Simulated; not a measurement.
Starting geometry of a relaxation of a model of amorphous Si28C16N28 on hcp Ru (0001), as a machine-learned potential (CHGNet) left it. It is a model cell: composition and starting density were chosen by hand.

```xyz
120
Lattice="8.1642 0.0000 0.0000 0.0000 9.4272 0.0000 0.0000 0.0000 21.6605" Properties=species:S:1:pos:R:3 pbc="T T T"
Ru     1.2275     0.4780    21.6115
Ru     8.0039     2.9473    21.5741
Ru     1.2118     5.3548     0.0324
Ru     7.9914     7.6357     0.0994
Ru     3.9618     0.5480    21.6196
Ru     2.7190     2.9675    21.5821
Ru     3.8633     5.3733    21.6318
Ru     2.5774     7.6841     0.4073
Ru     6.6254     0.4986    21.6140
Ru     5.3484     2.9669     0.1958
Ru     6.6492     5.2932     0.4113
Ru     5.2693     7.6645     0.2307
Ru     7.9718     1.4148     2.2081
Ru     1.1676     3.8025     2.3456
Ru     0.0159     6.1550     2.4617
Ru     1.1506     8.4824     2.4449
Ru     2.6860     1.3532     2.2345
Ru     3.9973     3.9062     2.2724
Ru     2.5975     6.0333     2.5099
Ru     3.9627     8.5500     2.4402
Ru     5.2697     1.3641     2.2643
Ru     6.7487     3.7147     2.4833
Ru     5.3275     6.2057     2.5955
Ru     6.6820     8.4722     2.4015
Ru     1.2033     0.6877     4.3533
Ru     8.0503     3.0380     4.9990
Ru     1.3702     5.3968     4.9716
Ru     7.9705     7.7165     4.5941
Ru     3.8049     0.7402     4.7091
Ru     2.6206     3.0494     4.2693
Ru     4.1190     5.4633     4.7259
Ru     2.7479     7.6562     4.5054
Ru     6.7484     0.7289     4.4146
Ru     5.2756     3.0718     4.3819
Ru     6.8169     5.4312     4.5444
Ru     5.3387     8.0425     4.7026
Ru     7.5324     2.1468     7.9572
Ru     1.0993     4.1250     7.8487
Ru     8.1139     6.3832     6.9879
Ru     1.3897     8.5222     6.4882
Ru     1.7660     1.7089     6.7270
Ru     3.5774     3.6976     6.6970
Ru     2.8030     6.3844     7.1535
Ru     4.0007     8.8123     7.0864
Ru     5.5115     1.6188     6.5245
Ru     6.2799     4.1467     6.7196
Ru     5.5781     6.6197     6.7982
Ru     6.9267     8.9435     7.0229
Si     5.5182     5.3819    19.9523
Si     3.6546     7.3200    20.0261
Si     4.1886     2.2230    19.7204
Si     6.5707     8.1406    19.8231
Si     5.7168     2.5001    12.6189
Si     0.3196     2.4800    11.7233
Si     4.1105     0.0351    12.7465
Si     0.8986     7.0234    19.7972
Si     1.2736     6.8355     8.9187
Si     3.2546     2.0805    10.8896
Si     4.0739     0.6697    17.2059
Si     3.7142     1.5967     8.0365
Si     2.0984     2.3273    15.8117
Si     2.5719     4.5031    19.7671
Si     5.7933     8.2685     8.9244
Si     6.8933     0.3788    11.8626
Si     2.7759     7.6198    13.5812
Si     1.3307     5.8609    11.8671
Si     1.6536     8.9356    11.2815
Si     1.0735     5.1014    17.0010
Si     2.1030     0.1734    19.4471
Si     5.6907     7.1543    11.9227
Si     3.8311     3.6774    17.0100
Si     7.1990     4.9901     8.7497
Si     5.9619     2.6836     9.5540
Si     4.5561     5.0499     8.3740
Si     0.6331     0.2246     8.4280
Si     7.8480     4.6723    19.9623
C      1.5434     0.7802    13.6322
C      1.4792     5.3521    10.1246
C      6.4476     9.0910    18.1516
C      4.0612     3.1156    12.2445
C      7.7645     3.8781    12.8710
C      6.6474     2.0443    20.4007
C      6.4219     4.6889    16.5697
C      4.3105     7.1530     8.3107
C      0.5850     0.6754    12.3768
C      1.6116     3.6042     5.9248
C      1.2965     2.1825     1.0742
C      1.5284     3.9810     9.7537
C      1.1626     1.3834    17.1028
C      3.3899     4.1930    12.6443
C      7.8603     5.3220    12.5488
C      1.7289     6.5603    16.0513
N      5.6161     0.8096    13.0372
N      6.7718     2.0664    11.1415
N      1.6526     2.8963    10.6318
N      6.7773     3.4091    13.5671
N      5.2123     4.5355    16.5332
N      2.6637     9.3708    13.8352
N      5.9278     2.2588    19.3617
N      3.6027     0.8163    18.8386
N      3.6717     3.6646    18.7264
N      3.8063     2.0564    16.2553
N      5.8068     0.1548    17.2588
N      2.3036     6.9773    15.0864
N      4.4370     7.7139    12.9834
N      2.2539     7.8694    19.0700
N      6.2828     8.4431    10.8874
N      7.6212     4.8668    16.4962
N      4.3325     2.0940     9.5825
N      6.8310     6.0868    12.5196
N      1.4282     1.8575    14.3315
N      1.0935     8.4821     9.7352
N      2.2020     3.9677    16.3669
N      5.2366     6.9886    19.2450
N      5.7711     4.4868     9.6650
N      0.9103     0.7722    18.0957
N      3.1987     0.3777    11.2724
N      1.7185     7.4713    12.2269
N      2.6057     5.1067    12.8438
N      1.1151     5.2565    18.7800
```

Calculation: PBE, scalar-relativistic without spin-orbit coupling (plane waves to 420 eV, PAW). Sampling: a 2×2×1 Γ-centred mesh; Fermi-Dirac width 0.1 eV; no spin polarisation. The cell may change along c alone.

Cut-offs for bonds: Ru-Ru 3.21 Å, Ru-Si 2.83 Å, Ru-C 2.44 Å, Ru-N 2.39 Å, Si-Si 2.60 Å, Si-C 2.19 Å, Si-N 2.26 Å, C-C 1.78 Å, C-N 1.64 Å, N-N 1.70 Å. Two cations that share two anions don't count as bonded, nor two that share one unless they lie closer than Ru-Ru 3.12 Å, Ru-Si 2.75 Å, Ru-C 2.38 Å, Si-Si 2.38 Å, Si-C 2.00 Å, C-C 1.63 Å.

What does the relaxation do?

The energy falls by 63 meV/atom in 45 steps, and the largest force component goes from 2.32 to 0.029 eV/Å. Self-consistency was reached. The volume changes by -0.5 %, to 1659.5 Å³ (the energy change holds a step of up to some meV/atom where a fresh plane-wave basis is taken at the new cell). Stress components of up to 1.5 GPa stay. Mean coordination at one set of cut-offs (metal atoms count anions alone where O, N, F or Cl are present; crystal and film together): Ru 0.00 to 0.04, Si 4.32 to 4.32, C 3.31 to 3.38, N 2.71 to 2.79.

Which 12 atoms move most, and how (Å, apart from the cell's own change and a common shift)?


| atom | dx | dy | dz |
|---|---|---|---|
| Ru37 | 0.63 | 0.62 | 0.44 |
| Ru38 | 0.94 | 0.27 | -0.11 |
| C78 | -0.87 | 0.19 | -0.15 |
| Si50 | 0.72 | -0.32 | -0.01 |
| N114 | 0.50 | -0.52 | -0.26 |
| Ru45 | 0.61 | -0.01 | 0.44 |
| Ru42 | 0.75 | -0.01 | -0.01 |
| N99 | -0.10 | 0.54 | 0.44 |
| N106 | 0.60 | -0.22 | 0.25 |
| Ru46 | 0.61 | -0.18 | -0.11 |
| Si66 | -0.62 | 0.12 | -0.11 |
| Si49 | 0.41 | -0.48 | -0.04 |
